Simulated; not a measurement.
A user runs the unnamed code on a (100) slab of FeNi3 (cut from a parent of space group no. 221; 12 atoms in the cell) and asks whether the run is sound. The aim is a self-consistent single point with DFT, PBE, plane waves, PAW files.

Cell that was meant: a = 3.5704 Å, b = 3.5704 Å, c = 24.7761 Å, α = 90.00°, β = 90.00°, γ = 90.00°.

Part of the input:

Unnamed-code input:
```yaml
    - { symbol: Ni, position_ang: [0.000000, 1.785224, 15.020907], spin: 2.0 }
    - { symbol: Ni, position_ang: [1.785224, 0.000000, 15.020907], spin: 2.0 }
basis:
  ecutwfc: 145.0
kpoints:
  mp_grid: { grid: [9, 9, 1] }
hamiltonian:
[...]
magnetization:
  spin_polarized: true
scf:
  occupations: { method: cold, width: 0.272 }
output:
  forces: true
  eigenvalues: true
```

Output (repeated stretches shortened):

```
   [... lines left out ...]
Symmetry: 8 space group operations
Space group: P4mm (ITA 99), of the structure as read, at distance tolerance 6.8e-5 Å
Magnetic group: BNS 99.163 (UNI 823), of the structure as read, at distance tolerance 6.8e-5 Å
k-points: 15 of 81
Initial density: superposition of atomic densities (neutral atoms: chi_scale 0, normalization atom)
Starting moments: Σ|m| = 30 μB on 12 of 12 sites
Initial wavefunctions: pseudopotential atomic-orbital guess
Eigensolver: davidson
Functional: x = pbe(κ = 0.804, μ = 0.2195149727645171), c = pbe(β = 0.06672455060314922)
SCF iter   1: F=—  HF=-65297.542689 eV  |F-HF|=—  |Δ(HF+E_count)|=         —  Δρ=5.89e-1 (↑5.89e-1 ↓2.48e-1)  dr2=1.29e3  dr2_m=1.23e2  M=0.984 μB ∫|m|=2.523 μB  β_m=0.30  ethr=3.10e-3  ⟨swp⟩=14.3  Hψ=27203  notcnv=0
Mixer restart at iter 1: flushing history
all-band conjugate gradients solve this SCF's bands
preconditioner: auto → LDOS
   [... lines left out ...]
SCF iter  19: F=—  HF=-64761.100052 eV  |F-HF|=—  |Δ(HF+E_count)|=   3.27e-9  S|Δr|=    0.00e0  Δρ=8.04e-7 (↑8.04e-7 ↓6.73e-7)  dr2=7.52e-9  dr2_m=7.93e-10  M=0.000 μB ∫|m|=0.000 μB  β_m=0.81  ethr=9.78e-12  ⟨swp⟩=4.0  Hψ=10107  notcnv=0
SCF iter  20: F=-64761.100052 eV  HF=-64761.100052 eV  |F-HF|=1.09e-9  |Δ(HF+E_count)|=  4.07e-10  S|Δr|=    0.00e0  Δρ=3.40e-7 (↑3.40e-7 ↓2.68e-7)  dr2=6.43e-10  dr2_m=1.92e-10  M=0.000 μB ∫|m|=0.000 μB  ethr=3.58e-12  ⟨swp⟩=3.1  Hψ=8051  notcnv=0
SCF 1 converged in 20 iterations: F = -64761.100052 eV  dr2 = 6.43e-10
WARN: the starting moments were not kept: the SCF closed with an absolute magnetisation of 2.4e-5 μB, where they sum to 30 μB in size (12 sites) …
   [... lines left out ...]
Absolute magnetization: 0.0000 μB (∫|ρ↑−ρ↓|, with the PAW one-centre terms)
Free energy (F): -64761.100052 eV
Fermi energy:    2.960918 eV
   [... lines left out ...]
  atom  12  Ni     0.00000000     0.00000000     1.20909658
--- Stress (GPa, compression-positive) ---
       88.299029       0.000000      -0.000000
        0.000000      88.299029       0.000000
       -0.000000       0.000000      72.979550
  P = ⅓ Tr σ = 83.1925 GPa (831.925 kbar)
  The stress holds the Pulay correction. Without it, at fixed plane waves, as pw.x and ABINIT print it: P = -2168.0714 GPa
```

Is this run sound? If not, what is wrong?

The run is not sound. The fault is a basis or grid far too coarse for these potentials. The error of an incomplete plane-wave basis or grid does not cancel at such settings. To fix it, restore the cutoff that the potentials need and check convergence. The run converged in 20 iterations without an error; against the sound input the free energy goes up by 103 eV/atom, the largest force goes from 0.838 to 11.27 eV/Å and the size of the net moment goes from 1.24 to 0.00 μB/atom.

The sound input it was made from differs as follows (other fixes are possible):
```diff
-  ecutwfc: 145.0
+  ecutwfc: 420.0 eV
-  occupations: { method: cold, width: 0.272 }
+  occupations: { method: cold, width: 0.272 eV }
```

With that input, the run converged in 31 iterations: free energy E − TS (on the zero of these files) -65996.3091 eV; Fermi level (on the code's own zero) 4.97 eV; pressure averaged over the cell with its vacuum -2.35 GPa; largest force (vector length) 0.838 eV/Å; size of the cell's spin moment 14.86 μB (DFT, PBE, plane waves, PAW files).

On the sound input: the starting cell comes from a database of computed structures (which also holds hypothetical and non-ambient phases and stackings), without a prior relaxation at this level. The slab is cut from that crystal, and its faces are unrelaxed. Its lattice was rescaled in the plane by a random factor within 2.5 % of one. The magnetic order is the one reached from the typed start; others were not searched systematically. The two faces of this cut differ, and no dipole correction was used.

These are the values that this program gave, and no reference: magnetic slabs can end in a higher state.
